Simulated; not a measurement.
Input:

```
BN
1.0
    2.43509     0.00000     0.00000
   -1.21755     2.10885     0.00000
    0.00000     0.00000     4.51920
B N
2 2
Direct
  0.33333   0.66667   0.25000
  0.66667   0.33333   0.75000
  0.33333   0.66667   0.75000
  0.66667   0.33333   0.25000
```

No spin polarisation.

Level of theory: DFT with PBEsol-D3(BJ), PAW potentials and a 420 eV plane-wave cutoff, no spin-orbit coupling. Settings: 15×15×5 k-points, 0.05 eV Fermi–Dirac smearing.

### Question
Estimate the gap character.

### Answer
Indirect, K–Γ (48 % along) → L–M (38 % along).

### Question
Estimate the band gap.

### Answer
3.49 eV.

### Question
Predict the electron mass (principal values).

### Answer
0.26, 0.90, 1.6 mₑ.

Effective masses come from finite differences of ±0.01 Å⁻¹. Each relaxation kept the symmetry of its starting cell; stability was not tested. The cell may lie outside the range where this phase exists.
